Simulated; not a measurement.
Start of a relaxation of (MgO)6/(ZnO)6 wurtzite (0001) superlattice on GaN +2.0% (MgO held in this type, which need not be the stable form):

```xyz
24
Lattice="3.2825 0.0000 0.0000 -1.6413 2.8427 0.0000 0.0000 0.0000 31.4143" Properties=species:S:1:pos:R:3 pbc="T T T"
Mg     0.0000     1.8952     0.0000
O      0.0000     1.8952     1.9369
Mg     1.6412     0.9476     2.5757
O      1.6412     0.9476     4.5126
Mg     0.0000     1.8952     5.1514
O      0.0000     1.8952     7.0883
Mg     1.6412     0.9476     7.7270
O      1.6412     0.9476     9.6640
Mg     0.0000     1.8952    10.3027
O      0.0000     1.8952    12.2396
Mg     1.6412     0.9476    12.8784
O      1.6412     0.9476    14.8153
Zn     0.0000     1.8952    15.4750
O      0.0000     1.8952    17.4754
Zn     1.6412     0.9476    18.1350
O      1.6412     0.9476    20.1354
Zn     0.0000     1.8952    20.7951
O      0.0000     1.8952    22.7954
Zn     1.6412     0.9476    23.4551
O      1.6412     0.9476    25.4555
Zn     0.0000     1.8952    26.1152
O      0.0000     1.8952    28.1155
Zn     1.6412     0.9476    28.7752
O      1.6412     0.9476    30.7756
```

Computed with PBE (plane waves to 420 eV, PAW). No spin–orbit coupling. Its k-point mesh 9×9×1, Fermi–Dirac width 0.01 eV.

Held fixed: cell quantities a, b, angles; free forces relaxed under 0.02 eV/Å.

What does it relax into, and how much energy is released?

The energy falls by 0.105 eV, and the end has space group P3m1, which the start had and the run cannot lower.

```xyz
24
Lattice="3.2825 0.0000 0.0000 -1.6413 2.8427 0.0000 0.0000 0.0000 31.4200" Properties=species:S:1:pos:R:3 pbc="T T T"
Mg     0.0000     1.8952    -0.1029
O      0.0000     1.8952     1.8956
Mg     1.6413     0.9476     2.4971
O      1.6413     0.9476     4.4939
Mg     0.0000     1.8952     5.0944
O      0.0000     1.8952     7.0912
Mg     1.6413     0.9476     7.6916
O      1.6413     0.9476     9.6885
Mg     0.0000     1.8952    10.2892
O      0.0000     1.8952    12.2862
Mg     1.6413     0.9476    12.8924
O      1.6413     0.9476    14.8967
Zn     0.0000     1.8952    15.5388
O      0.0000     1.8952    17.5521
Zn     1.6413     0.9476    18.1770
O      1.6413     0.9476    20.1927
Zn     0.0000     1.8952    20.8180
O      0.0000     1.8952    22.8335
Zn     1.6413     0.9476    23.4584
O      1.6413     0.9476    25.4740
Zn     0.0000     1.8952    26.0981
O      0.0000     1.8952    28.1143
Zn     1.6413     0.9476    28.7415
O      1.6413     0.9476    30.7495
```
